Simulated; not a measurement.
## TiSb, element substitutions

Base system: TiSb in a hypothetical structure (space group P6_3/mmc, No. 194; a = 4.7523 Å, c = 5.4703 Å): a wurtzite cell that flattened on relaxation, with five Sb neighbours around each Ti. It is not the NiAs-type structure of real TiSb, which has the same space group.

Each row replaces one element on all its sites; cell and atoms are relaxed.

Method: DFT with r2SCAN, PAW potentials and a 500 eV plane-wave cutoff, scalar-relativistic without spin-orbit coupling.

Candidates:
(a) Sb → Al
(b) Sb → P
(c) Sb → Pd

Before the change:

- C/a ratio = 1.151

Task: Order them by c/a ratio, highest first.

Result: (c) Sb → Pd (1.182), (b) Sb → P (1.153), (a) Sb → Al (1.113)

The substituted structures keep this flattened arrangement and are hypothetical phases too: each was relaxed in the symmetry of its start and not tested for stability. The base started in P6_3mc and relaxed to P6_3/mmc at this level. No spin polarisation for TiAl, TiSb, TiP and TiPd.
